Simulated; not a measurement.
Registries of WTe2 on PtS2 (PtS2 octahedral (1T); WTe2 trigonal-prismatic (1H), a metastable form; layers strained to one cell); energies are over the lowest registry tried, which need not be among these:

A. parallel, shifted by (2/3,1/3); facing Te atop S
B. parallel, no shift; facing Te over the far S of PtS2, W over the facing S
C. antiparallel, shifted by (2/3,1/3); facing Te over Pt, W over the facing S
D. antiparallel, shifted by (1/3,2/3); facing Te over the far S of PtS2, W over Pt
E. parallel, shifted by (1/3,2/3); facing Te over Pt, W over the far S of PtS2

These are PBE+D3(BJ) (plane waves to 420 eV, PAW) values and carry that method's errors. Scalar-relativistic, without spin–orbit coupling; with elements this heavy it can move edges by tenths of an eV. A dipole correction is on.

Problem. Order them by energy over the lowest registry, lowest first.

Solution. B (0.0 meV/Å²), C (2.7 meV/Å²), D (3.0 meV/Å²), E (3.4 meV/Å²), A (15.4 meV/Å²)
